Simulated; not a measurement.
## H on the 1x1 (0001) surface of Ti2AlC (cut with top plane Al), one in a 2x2 cell, started at the site 'hollow Al-Al-Al over C at depth 3.4 Å'

The numbers are results of PBE (plane waves to 420 eV, PAW), not measurements.

Set-up: 37 atoms, 13.7 Å thick at the start under the adsorbate; mesh 5x5x1; 0.1 eV smearing; dipole correction on; 16 atoms held, the rest relaxed; held to the start's symmetry, so lower structures may exist; no spin, no spin-orbit, no U, no dispersion correction. At the end it is bonded to 3 Al. In PBE this state lies 0.24 eV over the lowest of the starts that converged ('top Al').

```yaml
adsorption energy against ½ H2(g): 0.31 eV
work_function_of_the_top_face: 4.17 eV
change_of_the_work_function: -0.011 eV
change_of_the_step_from_the_bottom_to_the_top_vacuum_level_against_the_clean_slab: -0.017 eV
energy_released_by_relaxation: 0.15 eV
height of the binding atom over the mean of the host atoms within 0.3 Å of the top one: 1.060 Å
nearest_host_atoms_of_the_binding_atom: Al at 1.98 Å, Al at 1.98 Å, Al at 1.98 Å
largest_move_of_a_host_atom: 0.09 Å
cost: around 4 core-minutes (rough)
```

A negative adsorption energy means that the adsorbate is more stable on the surface than in its reference.
